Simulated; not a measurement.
Consider SrHfO3 in the cubic perovskite structure (space group Pm-3m, No. 221; a = 4.106 Å).

Now apply this change: cell and atoms relaxed at a pressure of 1.5 GPa.

Levels (PAW, earlier PAW set): PBEsol (420 eV, spin-orbit coupling left out); HSE06 (420 eV, scalar-relativistic without spin-orbit coupling); PBEsol+SOC (600 eV, spin-orbit coupling included).

One geometry, relaxed with PBEsol, under each level:

Notes on the quantities. electron mass: degenerate bands, along [100]; hole mass: degenerate bands, along [100].

| level | band gap | lowest conduction level above the VBM at special points | electron mass | hole mass |
|---|---|---|---|---|
| PBEsol | 3.74 eV | Γ 3.74 eV; X 4.32 eV; R 6.24 eV | – | – |
| HSE06 | [?] | [?] | – | – |
| PBEsol+SOC | 3.66 eV | Γ 3.66 eV; X 4.31 eV; R 6.18 eV; M 6.49 eV | 0.33, 0.75 mₑ (at Γ) | 0.88, 2.3 mₑ (at R) |

Question: Give the withheld HSE06 results.

Answer: 
- HSE06, band gap: 5.40 eV
- HSE06, lowest conduction level above the VBM at special points: Γ 5.40 eV; X 6.03 eV; R 7.95 eV

Single points use the geometry relaxed with PBEsol. Their cutoffs differ, which shifts pressures a little. HSE06 was sampled on its mesh, a few special points and the semilocal edge points, so its gap is an upper bound. Differences between runs with and without spin-orbit coupling are approximate. Spin-orbit coupling, missing from the scalar runs, can matter with Hf. Load acts through the strain it causes; cell and atoms are relaxed under it. Masses are band curvatures over ±0.01 Å⁻¹ around the edge. No phonon test of stability was made. Many cubic perovskites are stable only at high temperature; tilts and polar distortions were not tested.
